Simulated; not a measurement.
Defect: interstitial O in alpha quartz, charge state -2. Calculation: PBE, PAW (plane waves to 420 eV).

Settings: 72 host sites, the relaxed PBE lattice, the Γ point alone, smearing 0.01 eV, spin-restricted, no image-charge correction. No zero-point or tunnelling terms. The charge state is imposed; whether it is stable for some Fermi level was not computed. Sites that were not tried may lie lower.

Barriers: single points on a 2×2×2 k-point mesh shifted by half a step along c at the bands' geometries.

The step: several atoms move together, O the farthest; the atom moves 1.08 Å along (0.17, -0.06, 0.06) of the unit cell; the moving atom starts with neighbours Si at 1.70, Si at 1.76 Å and ends with Si at 1.70, Si at 1.75 Å.

Problem. Predict the migration barrier of this step from PBE, PAW.

Solution. 0.059 eV, and 0.062 eV for the way back. At the saddle the moving atom has neighbours 2 Si at 1.72 Å. The saddle point's order was not checked.
